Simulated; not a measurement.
The starting structures come from a database of crystals and need not be the phases stable at ambient conditions.

By PBEsol, the system below comes out a metal.

Without scattering a metal conducts by its projected Fermi surface.

Given:

```
CELL_PARAMETERS angstrom
      3.02971     0.00000     0.00000
      0.00000     4.94233     0.00000
      0.00000     0.00000     4.94233
ATOMIC_POSITIONS crystal
  Ti 0.50000 0.20299 0.79701
  Ti 0.50000 0.79701 0.20299
  Ti 0.00000 0.29701 0.29701
  Ti 0.00000 0.70299 0.70299
  N  0.50000 0.50000 0.50000
  N  0.00000 0.00000 0.00000
```

The cell is taken as given; by PBEsol it stands under a pressure of -5.3 GPa.

The current flows along the normal of the first two printed cell vectors, the (100) plane of the conventional cell. No spin-orbit coupling; the value is a mean over 0.1 eV about the Fermi level.

Q: Compute, with PBEsol, the ballistic conductance per area.

A: 0.44 × 10¹⁵ S/m² for both spins.
